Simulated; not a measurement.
A structure of (CdS)7/(CdSe)1 zinc blende (001) superlattice on CdSe (CdS and CdSe held in this type, which need not be the stable form) off equilibrium:

```
CELL_PARAMETERS angstrom
      4.38166     0.00000     0.00000
      0.00000     4.38166     0.00000
      0.00000     0.00000    23.17668
ATOMIC_POSITIONS crystal
  Cd 0.00000 0.00000 0.00000
  S  0.50000 0.00000 0.06188
  Cd 0.50000 0.50000 0.12377
  S  0.00000 0.50000 0.18565
  Cd 0.00000 0.00000 0.24753
  S  0.50000 0.00000 0.30941
  Cd 0.50000 0.50000 0.37130
  S  0.00000 0.50000 0.43318
  Cd 0.00000 0.00000 0.49506
  S  0.50000 0.00000 0.55694
  Cd 0.50000 0.50000 0.61883
  S  0.00000 0.50000 0.68071
  Cd 0.00000 0.00000 0.74259
  S  0.50000 0.00000 0.80447
  Cd 0.50000 0.50000 0.86636
  Se 0.00000 0.50000 0.93318
```

Level of theory: PBE (plane waves to 420 eV, PAW). Scalar-relativistic, without spin–orbit coupling. Its k-point mesh 6×6×1, Fermi–Dirac width 0.01 eV.

Question: What forces act on the atoms (eV/Å, in the order given), and what is the pressure?

Answer: 
```json
[
 {"atom": "Cd1", "Fx": "0.000", "Fy": "0.000", "Fz": "0.119"},
 {"atom": "S2", "Fx": "0.000", "Fy": "0.000", "Fz": "0.032"},
 {"atom": "Cd3", "Fx": "0.000", "Fy": "0.000", "Fz": "0.012"},
 {"atom": "S4", "Fx": "0.000", "Fy": "0.000", "Fz": "0.000"},
 {"atom": "Cd5", "Fx": "0.000", "Fy": "0.000", "Fz": "0.000"},
 {"atom": "S6", "Fx": "0.000", "Fy": "0.000", "Fz": "0.000"},
 {"atom": "Cd7", "Fx": "0.000", "Fy": "0.000", "Fz": "0.000"},
 {"atom": "S8", "Fx": "0.000", "Fy": "0.000", "Fz": "0.000"},
 {"atom": "Cd9", "Fx": "0.000", "Fy": "0.000", "Fz": "0.000"},
 {"atom": "S10", "Fx": "0.000", "Fy": "0.000", "Fz": "0.000"},
 {"atom": "Cd11", "Fx": "0.000", "Fy": "0.000", "Fz": "0.000"},
 {"atom": "S12", "Fx": "0.000", "Fy": "0.000", "Fz": "0.000"},
 {"atom": "Cd13", "Fx": "0.000", "Fy": "0.000", "Fz": "-0.012"},
 {"atom": "S14", "Fx": "0.000", "Fy": "0.000", "Fz": "-0.032"},
 {"atom": "Cd15", "Fx": "0.000", "Fy": "0.000", "Fz": "-0.119"},
 {"atom": "Se16", "Fx": "0.000", "Fy": "0.000", "Fz": "0.000"}
]
```

Pressure: -2.40 GPa.
